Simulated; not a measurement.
We look at the energy of the reaction as written. Reaction: 1/2 cell B → cell A. A negative value means that the right-hand side lies lower.

Cell A: a sheet of composition Bi, 1 atom, square cell of 3.13 Å (9.8 Å²), symmetry P4/mmm, 0.0 Å thick under 16 Å of vacuum, in-plane vectors relaxed; planes from bottom to top: Bi; a model cell; spin state with PBE: run without spin, k-point mesh 20×20×1.
```xyz
1
Lattice="3.1294 0.0000 0.0000 0.0000 3.1294 0.0000 0.0000 0.0000 16.0000" Properties=species:S:1:pos:R:3 pbc="T T T"
Bi     0.0000     0.0000     8.0000
```

Cell B: a sheet of composition Bi2, 2 atoms, hexagonal cell of 4.34 Å (16.3 Å²), symmetry P-3m1, 1.7 Å thick under 16 Å of vacuum, in-plane vectors relaxed; planes from bottom to top: Bi × 2; a model cell; spin state with PBE: run without spin, k-point mesh 18×18×1.
```xyz
2
Lattice="4.3394 0.0000 0.0000 -2.1697 3.7581 0.0000 0.0000 0.0000 17.7400" Properties=species:S:1:pos:R:3 pbc="T T T"
Bi     0.0000     2.5054     9.7336
Bi     2.1697     1.2527     8.0064
```

Computed with an electronic-structure code (plane waves, PAW), the program's default PAW set, cutoff 420 eV, 500 eV for r2SCAN. The structures are at rest with PBE; other levels are single points on them. Neutral cells; Fermi-Dirac smearing of at most 0.10 eV in the solids, energies taken to zero width. The lattices are those relaxed with PBE, so at other levels the solids can be strained, which adds to the spread. A dispersion term (D3(BJ), or D4 for r2SCAN) was computed beside these levels and is taken off wherever the name lacks it. No zero-point or thermal terms. The runs are scalar-relativistic, without spin-orbit coupling. The cells' k-point meshes differ in density, so the last digit is unsettled. Cell A has symmetry P4/mmm and got no random move, so less symmetric positions, which may lie lower, weren't tried. Cell B has symmetry P-3m1 and got no random move, so less symmetric positions, which may lie lower, weren't tried.

Q: What value does r2SCAN give?

A: 0.53 eV, for 1/2 cell B → cell A.

Q: How does the value move with the functional?

A: 
| Level | value (eV) | less r2SCAN |
|---|---|---|
| PBE | 0.45 | -0.08 |

The two levels differ by 0.08 eV and agree on the sign: cell B lies lower per atom.

The program is a code for electronic structure.
